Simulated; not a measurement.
Bader charge (e) of the atoms of the slab's upper half, from the top down, for a constructed model of the (110) surface of bcc Mo, a layer of Ir in place of the second plane (bottom of the slab: a bare face, its two planes held).

Calculation: PBE (plane waves to 420 eV, PAW).

Set-up: 6 atoms, 11.0 Å thick at the start with caps and adatoms (thin: gaps and levels are the slab's own); mesh 14x14x1; 0.1 eV smearing; dipole correction on; 2 atoms held, the rest relaxed; start symmetry kept, larger cells not searched; no spin, no spin-orbit, no U. In PBE it lies 0.16 eV a 1x1 cell over the lowest computed structure of the same composition (a layer of Ir in place of the third plane).

Q: The atoms and their depths (Å) are Mo6 0.00, Ir5 2.13, Mo4 4.32. Give the Bader charge (e) of each.

A: Mo6 0.31, Ir5 -0.64, Mo4 0.31.
